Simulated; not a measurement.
MgO2H2 (P-3m1, No. 164)

The numbers are results of r²SCAN+rVV10 (PAW), not measurements.

Cell: relaxed at this level.

```
Property                        Result
-------------------------  -----------
interlayer binding energy  35.2 meV/Å²
layer repeat distance          4.611 Å
gap between the layers         0.615 Å
```

Static lattice: no zero-point or thermal effects.

The program is a code for electronic structure.
